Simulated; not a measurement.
The starting structures come from a database of crystals and need not be the phases stable at ambient conditions.

By LDA and PBEsol, the system below comes out a metal.

Data:

```
Mn
1.0
    2.48365     0.00000     0.00000
   -1.24182     2.15090     0.00000
    0.00000     0.00000     4.02620
Mn
2
Cartesian
  1.24183   0.71697   3.01965
  0.00000   1.43393   1.00655
```

Space group of this cell: P6_3/mmc, hcp (Mg type). The cell is taken as given; by PBEsol its mean pressure is -11.7 GPa.

G/A is the ballistic (Sharvin) conductance of the perfect crystal per area. The current runs along the normal of the first two printed vectors, the (001) plane. All runs by the program, plane waves and PAW, without spin-orbit coupling and without spin polarization, so manganese is held non-magnetic and magnetic order was not tried; the base is PBEsol.

```
run                                                      mean pressure (GPa)  G/A, both spins (10¹⁵ S/m²)
-------------------------------------------------------  -------------------  ---------------------------
base                                                                   -11.7                         2.00
all lengths scaled by 0.98                                               6.3                            ?
all lengths scaled by 1.02                                             -25.0                         1.92
lda in place of pbesol                                                 -19.6                         2.00
lengths across the current scaled by 0.98, ions clamped                 -0.1                         2.10
lengths across the current scaled by 1.02, ions clamped                -20.9                         1.90
lengths along the current scaled by 0.97, ions clamped                  -3.0                         2.00
lengths along the current scaled by 1.03, ions clamped                 -18.6                            ?
```

What belongs in the gaps?


- all lengths scaled by 0.98, G/A, both spins (10¹⁵ S/m²): 2.09
- lengths along the current scaled by 1.03, ions clamped, G/A, both spins (10¹⁵ S/m²): 2.01
